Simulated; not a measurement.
Input for TiAl (1 0 1) on corundum In2O3 (0 0 1), one O vacancy in the substrate at each interface (film strained to the substrate, started from cuts of the bulks and a machine-learned relaxation):

Input:
```yaml
crystal:
  lattice:
    - [5.5757046, 0.0, -0.024978539]
    - [2.7878517, 4.8287015, -0.143790658]
    - [-1.049583914, -3.140357582, 25.515977703]
  atoms:
    - { symbol: In, position: [0.658328884, 0.695893193, 0.111292908] }
    - { symbol: In, position: [1.003602481, 0.025271065, 0.135807639] }
    - { symbol: In, position: [0.33375407, 0.313714336, 0.048556859] }
    - { symbol: In, position: [0.311074509, 0.42349997, 0.207490365] }
    - { symbol: O, position: [0.945529579, 0.433032838, 0.171337716] }
    - { symbol: O, position: [0.655362591, 0.031398254, 0.172456365] }
    - { symbol: O, position: [0.98106443, 0.712978144, 0.076435641] }
    - { symbol: O, position: [0.360356083, 0.723114214, 0.171819038] }
    - { symbol: O, position: [0.293776411, 0.005081095, 0.079861446] }
    - { symbol: In, position: [0.95893743, 0.169294514, 0.304304428] }
    - { symbol: In, position: [0.28877314, 0.52475886, 0.331583816] }
    - { symbol: In, position: [0.640261402, 0.780053137, 0.234643249] }
    - { symbol: In, position: [0.607355056, 0.914281431, 0.401476505] }
    - { symbol: O, position: [0.244764635, 0.922108994, 0.36692683] }
    - { symbol: O, position: [0.003232167, 0.771724988, 0.268934923] }
    - { symbol: O, position: [0.949654429, 0.517698001, 0.366783288] }
    - { symbol: O, position: [0.297925472, 0.176634583, 0.269027138] }
    - { symbol: O, position: [0.650367299, 0.218119412, 0.366212492] }
    - { symbol: O, position: [0.59734373, 0.476021945, 0.269684066] }
    - { symbol: In, position: [0.244248301, 0.667146522, 0.499465722] }
    - { symbol: In, position: [0.590213651, 0.996866906, 0.525212627] }
    - { symbol: In, position: [0.937270288, 0.270184143, 0.428212591] }
    - { symbol: In, position: [0.896568184, 0.376172413, 0.583786273] }
    - { symbol: O, position: [0.30255807, 0.259881375, 0.464477315] }
    - { symbol: O, position: [0.262947271, 0.981869963, 0.558219362] }
    - { symbol: O, position: [0.594353659, 0.661562568, 0.463449535] }
    - { symbol: O, position: [0.957117662, 0.68573122, 0.556227008] }
    - { symbol: O, position: [0.88650216, 0.971303558, 0.463913667] }
    - { symbol: Ti, position: [0.063001305, 0.610626987, 0.678996462] }
    - { symbol: Ti, position: [0.562918059, 0.607837779, 0.678813947] }
    - { symbol: Al, position: [0.066783334, 0.101204139, 0.675863219] }
    - { symbol: Al, position: [0.563197261, 0.105957175, 0.671903456] }
    - { symbol: Ti, position: [0.20560439, 0.361911139, 0.766180649] }
    - { symbol: Ti, position: [0.705234894, 0.360904592, 0.766127507] }
    - { symbol: Al, position: [0.203798573, 0.866919799, 0.769413272] }
    - { symbol: Al, position: [0.701997843, 0.868456239, 0.768612263] }
    - { symbol: Ti, position: [0.341805877, 0.130088956, 0.862203851] }
    - { symbol: Ti, position: [0.843072203, 0.128285416, 0.861921098] }
    - { symbol: Al, position: [0.343948415, 0.625233798, 0.859379756] }
    - { symbol: Al, position: [0.844269843, 0.623752193, 0.859683828] }
    - { symbol: Ti, position: [0.481692753, 0.888272324, 0.950605442] }
    - { symbol: Ti, position: [0.981560665, 0.885773546, 0.950535152] }
    - { symbol: Al, position: [0.486885787, 0.390248885, 0.951841623] }
    - { symbol: Al, position: [0.980027866, 0.389267631, 0.954990733] }
basis:
  ecutwfc: 420
  ecutrho_ratio: 4
  xc_grid: 2
kpoints:
  mp_grid: { grid: [6, 6, 1] }
hamiltonian:
  xc: pbe
  dispersion: none
  pseudopotentials: { kind: paw }
scf:
  n_extra_bands: 48
  occupations: { method: fermi_dirac, width: 0.05 }
output:
  forces: true
  stress: true
  eigenstates:
    kpoints:
      - [0, 0, 0]
      - [0.5, 0, 0]
      - [0, 0.5, 0]
      - [0.5, 0.5, 0]
    e_range: [-3.5, 3.5]
    localisation: true
relax:
  f_tol: 0.04
  max_steps: 70
  cell: { fix: [a, b, gamma], stress_tol: 0.3 }
```

These are PBE (plane waves to 420 eV, PAW) values and carry that method's errors. Scalar-relativistic, without spin–orbit coupling; the runs are not spin-polarised. Its k-point mesh 6×6×1, Fermi–Dirac width 0.05 eV.

Q: Write the closing report of this run, without the band table and long remarks, to eight decimals at most.

A: 
```
SCF converged after 6 iterations
Free energy (F): -100557.311994 eV
Harris-Foulkes:  -100557.311994 eV  (|F-HF|=1.20e-8)
Internal energy: -100557.187013 eV  (E = F + TS)
E sigma→0 (E₀):  -100557.249503 eV
Entropy (-TS):   -0.124980 eV (-2.840 meV/atom)
Fermi energy:    9.919297 eV
--- Per-component energies (eV) ---
  E_band       = -1808.997779
  E_kinetic    = 8081.696035
  E_local      = -47775.941195  (includes V_loc(G=0)·N_el)
  E_nonlocal   = 5350.304144
  E_hartree    = 21038.014515
  E_xc         = -4851.697151
  E_vxc        = -3893.392396  (∫ρ·V_xc dr)
  E_paw        = -64536.118152  (= ΣΔE_a)
  E_vpaw       = -5647.747235  (= ΣTr[D̂ρ^β])
  E_aug_tail   = 0.039768  (compensation charges beyond the density's cutoff)
  E_ewald      = -17863.484976
  E_smearing   = -0.124980  (= −TS)
  E_closure    = 0.000000  (closes the sum)
  Σ components = -100557.311994   (vs F -100557.311994, Δ=0.00e0)
--- Forces (eV/Å), atoms counted from 1 ---
  atom   1  In     0.00210321    -0.00015052     0.00130762
  atom   2  In     0.00126091     0.00249514    -0.00477423
  atom   3  In    -0.00110755     0.00350239    -0.00390603
  atom   4  In    -0.00038674    -0.00161788    -0.01318754
  atom   5  O     -0.00131259     0.00207166     0.00801021
  atom   6  O      0.00158048     0.00199622     0.00225134
  atom   7  O     -0.00103261    -0.00185289     0.00368606
  atom   8  O      0.00021177     0.00148899     0.00290182
  atom   9  O      0.00411018    -0.00505266     0.00063424
  atom  10  In     0.00224918     0.00424107     0.00414572
  atom  11  In     0.00085061    -0.00066981     0.00178968
  atom  12  In    -0.00111265     0.00018718    -0.00927507
  atom  13  In     0.00268786     0.00345254     0.00621770
  atom  14  O      0.00875188    -0.00188352    -0.00266706
  atom  15  O      0.00010485     0.00394641     0.00204083
  atom  16  O      0.00249180     0.00530814    -0.00427818
  atom  17  O     -0.00269176    -0.00037360     0.00301229
  atom  18  O     -0.00379930    -0.00088624    -0.00124617
  atom  19  O      0.00245207     0.00190921     0.00257479
  atom  20  In    -0.00141171    -0.00407651     0.00936411
  atom  21  In    -0.00956536    -0.00319557    -0.00306743
  atom  22  In    -0.00010633     0.00240766     0.00478733
  atom  23  In     0.00608024     0.01041338    -0.00194551
  atom  24  O      0.00676761     0.01101427    -0.00405179
  atom  25  O     -0.01068586    -0.00078697    -0.02477719
  atom  26  O     -0.00249776     0.00327143    -0.00071609
  atom  27  O     -0.00053776     0.00267891     0.03117456
  atom  28  O      0.00036439    -0.00353126     0.00264705
  atom  29  Ti    -0.00314576    -0.00668727    -0.01587929
  atom  30  Ti     0.00168157     0.00305040     0.00831772
  atom  31  Al    -0.00092151    -0.00907680     0.00425746
  atom  32  Al     0.00902589    -0.00246405    -0.00790912
  atom  33  Ti    -0.00269473    -0.00574625     0.00062826
  atom  34  Ti     0.00052492    -0.00498780     0.00361461
  atom  35  Al    -0.00095711    -0.00214400     0.00150360
  atom  36  Al    -0.00305384    -0.00338397     0.00201851
  atom  37  Ti    -0.00045931     0.00009529    -0.00380614
  atom  38  Ti     0.00054255     0.00205525    -0.00037026
  atom  39  Al    -0.00062413     0.00114966    -0.00062477
  atom  40  Al    -0.00209318    -0.00208125     0.00141035
  atom  41  Ti    -0.00260894    -0.00362819     0.00198755
  atom  42  Ti    -0.00009516    -0.00340926    -0.00073848
  atom  43  Al    -0.00521814     0.00146201    -0.00105271
  atom  44  Al     0.00427726    -0.00051365    -0.00603790
  max |Σ_I F_I| component: 2.75e-5 eV/Å
--- Stress (GPa, compression-positive) ---
        2.830976       0.060383       0.144939
        0.060383       2.134168      -0.022673
        0.144939      -0.022675       0.187956
  P = ⅓ Tr σ = 1.7177 GPa (17.177 kbar)
--- Relaxed structure (49 steps of the walk, 47 accepted, 1 SCFs on fresh bases) ---
  F+E_penalty+E_count = -100557.31199360 eV   max|allowed force component| = 3.118e-2 eV/Å   (the final SCF, on the basis selected at the relaxed cell)
  cell:  # Å, volume = 700.2329 Å³
    - [5.57508406, 0.00280875, 0.08680753]
    - [2.78743076, 4.83060680, -0.06796134]
    - [-0.53700378, -3.02025179, 26.06980179]
  atoms:
    - { symbol: In, position: [0.68489949, 0.65221177, 0.10128599] }
    - { symbol: In, position: [0.99081872, 0.01692224, 0.15256183] }
    - { symbol: In, position: [0.36655155, 0.32833471, 0.05684245] }
    - { symbol: In, position: [0.30145309, 0.39175166, 0.20914886] }
    - { symbol: O, position: [0.94851550, 0.40766035, 0.17231407] }
    - { symbol: O, position: [0.63913320, -0.00176373, 0.17210874] }
    - { symbol: O, position: [0.98169300, 0.94206266, 0.07100686] }
    - { symbol: O, position: [0.35490379, 0.69060234, 0.17367725] }
    - { symbol: O, position: [0.15193128, 0.13777468, -0.00784085] }
    - { symbol: In, position: [0.93413809, 0.12808427, 0.30372348] }
    - { symbol: In, position: [0.25817382, 0.48046225, 0.32933129] }
    - { symbol: In, position: [0.62538375, 0.74286536, 0.23313457] }
    - { symbol: In, position: [0.56723746, 0.86690925, 0.39989084] }
    - { symbol: O, position: [0.21151580, 0.87308499, 0.36484622] }
    - { symbol: O, position: [-0.01923935, 0.73504473, 0.26840180] }
    - { symbol: O, position: [0.91294857, 0.47218341, 0.36461499] }
    - { symbol: O, position: [0.27853966, 0.13753421, 0.26825031] }
    - { symbol: O, position: [0.61302647, 0.17584990, 0.36477334] }
    - { symbol: O, position: [0.58042750, 0.43319963, 0.26815291] }
    - { symbol: In, position: [0.20772297, 0.59366330, 0.48056434] }
    - { symbol: In, position: [0.52717642, 0.96748276, 0.53168188] }
    - { symbol: In, position: [0.89200071, 0.21812845, 0.42394947] }
    - { symbol: In, position: [0.87897555, 0.29109052, 0.57655754] }
    - { symbol: O, position: [0.24588148, 0.20484101, 0.45934809] }
    - { symbol: O, position: [0.46793117, 0.49531481, 0.64076270] }
    - { symbol: O, position: [0.55855133, 0.61130586, 0.46173449] }
    - { symbol: O, position: [1.10235571, 0.67282297, 0.56132208] }
    - { symbol: O, position: [0.83797135, 0.91912209, 0.45985393] }
    - { symbol: Ti, position: [0.08873700, 0.70580480, 0.62952133] }
    - { symbol: Ti, position: [0.58938861, 0.71853808, 0.68430423] }
    - { symbol: Al, position: [0.09282406, 0.21272060, 0.68144800] }
    - { symbol: Al, position: [0.61075709, 0.19912765, 0.68091184] }
    - { symbol: Ti, position: [0.22786573, 0.45351638, 0.76954420] }
    - { symbol: Ti, position: [0.72526956, 0.45792092, 0.77353458] }
    - { symbol: Al, position: [0.22531594, 0.95295332, 0.77092446] }
    - { symbol: Al, position: [0.73174712, 0.95072772, 0.77165601] }
    - { symbol: Ti, position: [0.36726675, 0.17618409, 0.85931302] }
    - { symbol: Ti, position: [0.86551832, 0.18084977, 0.86333674] }
    - { symbol: Al, position: [0.36266102, 0.68106618, 0.86185849] }
    - { symbol: Al, position: [0.86700101, 0.68363457, 0.86126063] }
    - { symbol: Ti, position: [0.49567704, 0.91466712, 0.94842217] }
    - { symbol: Ti, position: [0.98754003, 0.92348025, 1.00311792] }
    - { symbol: Al, position: [0.49309955, 0.42079217, 0.95159171] }
    - { symbol: Al, position: [0.99775519, 0.43360818, 0.95192627] }
```

Cost: roughly 8 core-hours.
